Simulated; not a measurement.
Surface: Si(100) 2x1 dimer surface, one row of 4 dimers, 5 layers, bottom layer H-capped and fixed, every top atom capped by H; cell 7.7 x 15.3 Å; about 5 Å thick over the host's atoms, 24 atoms held; the lower dihydride is canted and the layers over it are shifted sideways by a few tenths of an Å, alike in all states. Method: PBE-D3(BJ) (plane waves to 420 eV, PAW). Sampling: 2x1x1 k points. The slab states were run without spin polarisation. Results hold for this slab, coverage and mesh. No zero-point or entropy terms are included.

Step: SiH2 inserts into the Si-H bond. Start, atoms near the reaction:

```
atom    x (Å)   y (Å)  z (Å)
------  -----  ------  -----
Si(7)   4.692   6.373  6.376
Si(32)  1.605   8.309  7.587
Si(34)  4.145   8.309  7.586
Si(38)  4.690  10.243  6.374
H(60)   4.589   8.300  9.056
H(61)   1.162   8.299  9.057
Si(b0)  6.708   8.299  8.549
H(b1)   6.709   9.482  9.507
H(b2)   6.709   7.145  9.542
```

An image on its path:

```csv
atom,x (Å),y (Å),z (Å)
Si(7),4.709,6.348,6.295
Si(32),1.794,8.306,7.602
Si(34),4.224,8.307,7.443
Si(38),4.708,10.267,6.294
H(60),3.965,8.321,10.199
H(61),1.288,8.291,9.019
Si(b0),5.278,8.299,9.520
H(b1),6.029,9.525,9.931
H(b2),5.996,7.059,9.948
```

Task: Which atoms feel the largest forces, and does the image come before the top or after it?

Result: 
```
atom       Fx    Fy  Fz (eV/Å)
------  -----  ----  ---------
H(60)   -0.13  0.01       0.72
Si(b0)  -0.36  0.01       0.22
H(b2)    0.06  0.03      -0.16
```
The image lies after the top, -1.04 eV over the start.
